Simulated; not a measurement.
**One base run on MgH2 (P1, 6 atoms in the cell) and variants with one or two settings moved**

```yaml
crystal:
  lattice:
    - [4.47669, 0.00000, 0.00000]
    - [0.00000, 4.47669, 0.00000]
    - [0.00000, 0.00000, 2.99254]
  atoms:
    - { symbol: Mg, position: [0.50411, 0.48857, 0.47745] }
    - { symbol: Mg, position: [0.01174, 0.01331, 0.00468] }
    - { symbol: H, position: [0.68590, 0.68240, 0.99716] }
    - { symbol: H, position: [0.29545, 0.31195, 0.01385] }
    - { symbol: H, position: [0.80524, 0.20249, 0.49458] }
    - { symbol: H, position: [0.19756, 0.80128, 0.51228] }
```

Base run A: the program with PBE0, PAW files made with PBE, self-consistent single point.

Its settings: basis.ecutwfc = 420 eV; kpoints.mp_grid.grid = 4 4 6; hamiltonian.xc = pbe0; hamiltonian.pseudopotentials = {kind: paw} (the program's default PAW files); scf.occupations.method = fixed.

The starting cell comes from a database of computed structures (which also holds hypothetical and non-ambient phases and stackings), without a prior relaxation at this level. Its atoms were displaced at random from the sites of space group no. 136. The program's pressure includes its estimate of the finite-basis (Pulay) stress.

ΔF is the free energy per atom less that of run A. A dash stands where there is no value to compare (another energy zero or no entropy term, no result, no spin, no clean gap, or a mesh too coarse for one). Absolute energies have different zeros for different potentials, functionals, Hubbard and dispersion terms and are not compared across them.

Runs:
- B: hamiltonian.xc: pbe0 → hse06 [HSE06]
- C: kpoints.mp_grid.grid: 4 4 6 → 4 4 5; kpoints.mp_grid.shift: default → 0.5 0.5 0.5
- D: scf.convergence.dr2_threshold: default (1e-07 eV) → 1e-06 eV
- E: scf.mixing.algorithm: default (the program chose MSR1) → msr1
- F: scf.exx.singularity: default → regularized
- G: scf.mixing.preconditioner: default (the program chose none) → kerker

```json
[
 {"run": "A", "ΔF (meV/atom)": "0.00", "pressure (GPa)": "0.90", "largest force (eV/Å)": "0.652", "gap on the mesh (eV)": "5.649", "k-points": "52"},
 {"run": "B", "ΔF (meV/atom)": "–", "pressure (GPa)": "0.88", "largest force (eV/Å)": "0.652", "gap on the mesh (eV)": "4.914", "k-points": "52"},
 {"run": "C", "ΔF (meV/atom)": "-0.17", "pressure (GPa)": "0.90", "largest force (eV/Å)": "0.652", "gap on the mesh (eV)": "5.590", "k-points": "40"},
 {"run": "D", "ΔF (meV/atom)": "0.00", "pressure (GPa)": "0.90", "largest force (eV/Å)": "0.652", "gap on the mesh (eV)": "5.649", "k-points": "52"},
 {"run": "E", "ΔF (meV/atom)": "0.00", "pressure (GPa)": "0.90", "largest force (eV/Å)": "0.652", "gap on the mesh (eV)": "5.649", "k-points": "52"},
 {"run": "F", "ΔF (meV/atom)": "–", "pressure (GPa)": "0.88", "largest force (eV/Å)": "0.652", "gap on the mesh (eV)": "5.662", "k-points": "52"},
 {"run": "G", "ΔF (meV/atom)": "0.00", "pressure (GPa)": "0.90", "largest force (eV/Å)": "0.652", "gap on the mesh (eV)": "5.649", "k-points": "52"}
]
```

Run F against A: The pressure moves little (0.90 to 0.88 GPa), the largest force stays at 0.652 eV/Å and the gap on the mesh goes from 5.649 to 5.662 eV.

Run C against A: The free energy hardly moves (within 1 meV/atom), the pressure stays at 0.90 GPa, the largest force stays at 0.652 eV/Å and the gap on the mesh goes from 5.649 to 5.590 eV.

Run B against A: The pressure hardly changes (0.90 to 0.88 GPa), the largest force stays at 0.652 eV/Å and the gap on the mesh goes from 5.649 to 4.914 eV.

Left out of this page: 1 run of the series held back from this collection.

Keys are those of the program.
